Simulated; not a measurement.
# By hand: energy of the reaction between neutral defects in SiC (4H, P6₃mc)

Subject: the energy of the reaction between neutral defects in SiC (4H, P6₃mc). Reaction: cell B + C (graphite) → cell A. The sign is products less reactants.

A: a supercell of 72 sites of SiC (4H, P6₃mc) with O off the lattice sites (3 Si at 1.79 Å); spin state with PBE: net moment 1.8 μB a cell.

B: a supercell of 72 sites of SiC (4H, P6₃mc) with O on a C site (4 Si at 1.98–2.01 Å); spin state with PBE: run without spin.

Setting: static, neutral cells (PAW) whose structures rest at the PBE+D3(BJ) level. The program runs with its default PAW set. Other levels take these structures. The lattices are those relaxed with PBE+D3(BJ), so at other levels the solids can be strained. Larger cells are relaxed from a start prepared with the learned potential CHGNet, on a coarser mesh till forces fall under 0.03 eV/Å, which some starts already meet. The PAW files were made for PBE and serve at the other functionals too. Space groups of crystals are read within 0.01 Å. Spin states are those reached from the starting moments, not proven ground states. Cell B has symmetry P3m1 within 0.02 Å and got no random move, so less symmetric positions, which may lie lower, weren't tried. Cell A too is close to P3m1: its O rests at one threefold interstitial site, and other interstitial sites or spin states may lie lower, so the reaction energy holds for this site and state only. The state moves with the level: A has a net moment of 2.0 μB with r2SCAN+D4 and 1.8 μB with PBE.

Total energies of the cells in eV, at zero smearing width. They compare only within one column; the weights balance every element.

```json
[
 {"cell": "A: SiC:O_i", "atoms": "73", "weight": "+1", "r2SCAN+D4": "-32658.60633"},
 {"cell": "B: SiC:O_C", "atoms": "72", "weight": "−1", "r2SCAN+D4": "-32410.41098"},
 {"cell": "C (graphite)", "atoms": "4", "weight": "−1/4", "r2SCAN+D4": "-1006.96431"}
]
```

r2SCAN+D4: (-32658.60633) − (-32410.41098) − 1/4 × (-1006.96431) = 3.546 eV.

What follows from the r2SCAN+D4 value: Per mole of the reaction as written, 3.546 eV × 96.485 = 342.1 kJ.
